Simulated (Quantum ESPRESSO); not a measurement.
Output of a Quantum ESPRESSO run (abridged):

```
     Message from routine setup:
     using ibrav=0 with symmetry is DISCOURAGED, use correct ibrav instead
     G-vector sticks info
     --------------------
     sticks:   dense  smooth     PW     G-vecs:    dense   smooth      PW
     Sum        1941    1561    439               159891   114559   17341

     bravais-lattice index     =            0
     lattice parameter (alat)  =      17.2301  a.u.
     unit-cell volume          =    3351.6041 (a.u.)^3
     number of atoms/cell      =           20
     number of atomic types    =            2
     number of electrons       =       184.00
     number of Kohn-Sham states=           96
     kinetic-energy cutoff     =      40.0000  Ry
     charge density cutoff     =     200.0000  Ry
     scf convergence threshold =      1.0E-10
     mixing beta               =       0.3000
     number of iterations used =            8  plain     mixing
     Exchange-correlation=  SLA  PZ   NOGX NOGC
                           (   1   1   0   0   0   0   0)

     crystal axes: (cart. coord. in units of alat)
               a(1) = (   1.000000   0.000000   0.000000 )
               a(2) = (   0.000000   0.412761   0.000000 )
               a(3) = (   0.000000   0.000000   1.587408 )

     reciprocal axes: (cart. coord. in units 2 pi/alat)
               b(1) = (  1.000000  0.000000  0.000000 )
               b(2) = (  0.000000  2.422708  0.000000 )
               b(3) = (  0.000000  0.000000  0.629958 )

     ./sn_lda_v1.4.uspp.F.UPF
     Pseudo is Ultrasoft + core correction, Zval = 14.0
     Using radial grid of  891 points,  6 beta functions with:
     Q(r) pseudized with  8 coefficients,  rinner =    1.350   1.350   1.350
                                                       1.350   1.350

     ./s_lda_v1.4.uspp.F.UPF
     Pseudo is Ultrasoft + core correction, Zval =  6.0
     Using radial grid of  907 points,  6 beta functions with:
   [... lines left out ...]
        15        S      tau(  15) = (   0.6672000   0.1031903   0.0027780  )
        16        S      tau(  16) = (   0.3328000   0.3095709   1.5846297  )
        17        S      tau(  17) = (   0.2197000   0.3095709   1.1231227  )
        18        S      tau(  18) = (   0.7803000   0.1031903   0.4642850  )
        19        S      tau(  19) = (   0.2803000   0.1031903   0.3294188  )
        20        S      tau(  20) = (   0.7197000   0.3095709   1.2579888  )

     number of k points=     6
                       cart. coord. in units 2pi/alat
        k(    1) = (   0.1666667   0.2018924   0.1574895), wk =   0.4444444
        k(    2) = (   0.1666667   0.6056771   0.1574895), wk =   0.4444444
        k(    3) = (   0.1666667   1.0094618   0.1574895), wk =   0.4444444
        k(    4) = (  -0.5000000   0.2018924   0.1574895), wk =   0.2222222
        k(    5) = (  -0.5000000   0.6056771   0.1574895), wk =   0.2222222
        k(    6) = (  -0.5000000   1.0094618   0.1574895), wk =   0.2222222

     Dense  grid:   159891 G-vectors     FFT dimensions: (  80,  36, 128)

     Smooth grid:   114559 G-vectors     FFT dimensions: (  72,  30, 120)

     Initial potential from superposition of free atoms

     starting charge     175.9993, renormalised to     184.0000
     Self-consistent Calculation

     iteration #  1     ecut=    40.00 Ry     beta= 0.30
     Davidson diagonalization with overlap
     ethr =  1.00E-02,  avg # of iterations =  2.0

     total energy              =   -1560.31121519 Ry
     estimated scf accuracy    <       5.02644200 Ry

     iteration #  2     ecut=    40.00 Ry     beta= 0.30
     Davidson diagonalization with overlap
     ethr =  2.73E-03,  avg # of iterations =  2.0

     total energy              =   -1560.57260249 Ry
     estimated scf accuracy    <       0.88740763 Ry

     iteration #  3     ecut=    40.00 Ry     beta= 0.30
     Davidson diagonalization with overlap
     ethr =  4.82E-04,  avg # of iterations =  3.3

     total energy              =   -1560.80256714 Ry
     estimated scf accuracy    <       0.10944077 Ry

   [... 15 blocks of this kind left out ...]

     iteration # 19     ecut=    40.00 Ry     beta= 0.30
     Davidson diagonalization with overlap
     ethr =  1.00E-13,  avg # of iterations =  3.7

     total energy              =   -1560.82221062 Ry
     estimated scf accuracy    <          1.3E-10 Ry

     iteration # 20     ecut=    40.00 Ry     beta= 0.30
     Davidson diagonalization with overlap
     ethr =  1.00E-13,  avg # of iterations =  3.5
     End of self-consistent calculation

          k = 0.1667 0.2019 0.1575 ( 14297 PWs)   bands (ev):

   -15.1372 -15.1372 -15.1039 -15.1039 -15.0842 -15.0842 -15.0717 -15.0717
   -15.0488 -15.0488 -15.0395 -15.0395 -15.0267 -15.0266 -15.0119 -15.0119
   -15.0044 -15.0044 -14.9960 -14.9960 -14.2658 -14.2657 -14.2651 -14.2649
   -14.2278 -14.2278 -14.2274 -14.2273 -14.1923 -14.1919 -14.1909 -14.1903
   -14.1881 -14.1881 -14.1878 -14.1878 -14.1679 -14.1676 -14.1672 -14.1670
    -7.5865  -7.5251  -6.8511  -6.8123  -6.2464  -6.1987  -5.8407  -5.8058
    -5.5349  -5.4672  -5.3685  -5.2532  -0.9456  -0.9144  -0.3296  -0.2968
     0.1916   0.2858   0.7498   1.2292   1.6566   1.7770   2.5560   2.6858
     2.9582   3.0984   3.2560   3.3464   3.4580   3.5426   3.7642   4.0466
     4.2537   4.4444   4.5528   4.5810   4.6632   4.8257   4.8379   4.8871
     4.9461   4.9983   5.1069   5.1343   5.1998   5.2588   5.3576   5.4544
     5.6348   5.7939   6.2771   6.4298   7.4573   7.5002   7.9527   8.0888

          k = 0.1667 0.6057 0.1575 ( 14312 PWs)   bands (ev):

   -15.1258 -15.1258 -15.1114 -15.1113 -15.0987 -15.0987 -15.0795 -15.0795
   -15.0329 -15.0329 -15.0273 -15.0273 -15.0231 -15.0231 -15.0196 -15.0196
   -15.0022 -15.0022 -15.0022 -15.0022 -14.2491 -14.2490 -14.2477 -14.2476
   -14.2362 -14.2362 -14.2351 -14.2351 -14.2001 -14.2001 -14.1994 -14.1994
   -14.1898 -14.1894 -14.1887 -14.1883 -14.1618 -14.1616 -14.1613 -14.1612
    -7.1720  -7.1169  -6.4870  -6.4474  -5.9419  -5.9034  -5.6110  -5.5865
    -5.3807  -5.3357  -5.2987  -5.2512  -1.1483  -1.1249  -0.5687  -0.3562
     0.1165   0.1865   0.4875   0.8001   1.8154   1.8478   1.9704   2.0910
     2.2653   2.4786   2.6392   2.6974   2.9213   3.1176   3.1836   3.2918
     3.5876   3.8368   3.8963   3.9847   4.2090   4.3625   4.4109   4.5775
     4.6558   4.9354   5.0705   5.1290   5.2487   5.3001   5.4176   5.4606
     5.7136   5.7318   5.7904   5.8263   7.7242   7.7446   8.1071   8.2104

   [... 4 blocks of this kind left out ...]

     highest occupied, lowest unoccupied level (ev):     6.4298    7.3635

!    total energy              =   -1560.82221062 Ry
   [... lines left out ...]
     atom    8 type  1   force =    -0.00280887   -0.00000000   -0.00157476
     atom    9 type  2   force =     0.00132681    0.00000000   -0.00141618
     atom   10 type  2   force =    -0.00132681   -0.00000000    0.00141618
     atom   11 type  2   force =    -0.00132681    0.00000000   -0.00141618
     atom   12 type  2   force =     0.00132681    0.00000000    0.00141618
     atom   13 type  2   force =     0.00341159    0.00000000   -0.00011399
     atom   14 type  2   force =    -0.00341159    0.00000000    0.00011399
     atom   15 type  2   force =    -0.00341159    0.00000000   -0.00011399
     atom   16 type  2   force =     0.00341159   -0.00000000    0.00011399
     atom   17 type  2   force =    -0.00049185   -0.00000000   -0.00121677
     atom   18 type  2   force =     0.00049185    0.00000000    0.00121677
     atom   19 type  2   force =     0.00049185    0.00000000   -0.00121677
     atom   20 type  2   force =    -0.00049185   -0.00000000    0.00121677

     Total force =     0.010541     Total SCF correction =     0.000018

          total   stress  (Ry/bohr**3)                   (kbar)     P=      -26.17
  -0.00017301   0.00000000   0.00000000          -25.45        0.00        0.00
   0.00000000  -0.00018023   0.00000000            0.00      -26.51        0.00
   0.00000000   0.00000000  -0.00018051            0.00        0.00      -26.55

   JOB DONE.
```

Q: Write an input that gives this output.

A: Other spellings and defaults could give the same log, and not every line can be read from it. The input that was run (DFT, LDA (PZ), plane waves, GBRV 1.5 ultrasoft (LDA) pseudopotentials):

```fortran
&CONTROL
   calculation = 'scf',
   prefix = 'sn2s3',
   outdir = './work',
   pseudo_dir = './',
   tprnfor = .true.,
   tstress = .true.,
/
&SYSTEM
   ibrav = 0,
   celldm(1) = 17.2301259619,
   nat = 20,
   ntyp = 2,
   ecutwfc = 40,
   ecutrho = 200,
   occupations = 'fixed',
   nbnd = 96,
/
&ELECTRONS
   conv_thr = 1.0d-10,
   mixing_beta = 0.3,
/
ATOMIC_SPECIES
Sn   118.7100  sn_lda_v1.4.uspp.F.UPF
S     32.0600  s_lda_v1.4.uspp.F.UPF
CELL_PARAMETERS {alat}
   1.0000000000     0.0000000000     0.0000000000
   0.0000000000     0.4127612064     0.0000000000
   0.0000000000     0.0000000000     1.5874076942
ATOMIC_POSITIONS {angstrom}
Sn    3.1076163657    2.8226025000    7.9746916770
Sn    6.0101736343    0.9408675000    6.4989583230
Sn    1.4512786343    0.9408675000    0.7378666770
Sn    7.6665113657    2.8226025000   13.7357833230
Sn    8.8438915884    2.8226025000    4.8564885210
Sn    0.2738984116    0.9408675000    9.6171614790
Sn    4.8327934116    0.9408675000   12.0933135210
Sn    4.2849965884    2.8226025000    2.3803364790
S     4.3691537901    2.8226025000    5.7318548730
S     4.7486362099    0.9408675000    8.7417951270
S     0.1897412099    0.9408675000   12.9686798730
S     8.9280487901    2.8226025000    1.5049701270
S     7.5932955120    2.8226025000    7.2621538875
S     1.5244944880    0.9408675000    7.2114961125
S     6.0833894880    0.9408675000    0.0253288875
S     3.0344005120    2.8226025000   14.4483211125
S     2.0031784630    2.8226025000   10.2403968480
S     7.1146115370    0.9408675000    4.2332531520
S     2.5557165370    0.9408675000    3.0035718480
S     6.5620734630    2.8226025000   11.4700781520
K_POINTS {automatic}
3 6 2  1 1 1
```

The starting cell comes from a database of computed structures (which also holds hypothetical and non-ambient phases and stackings), without a prior relaxation at this level. The shifted mesh does not hold Γ, so a gap read on it misses any band edge there.
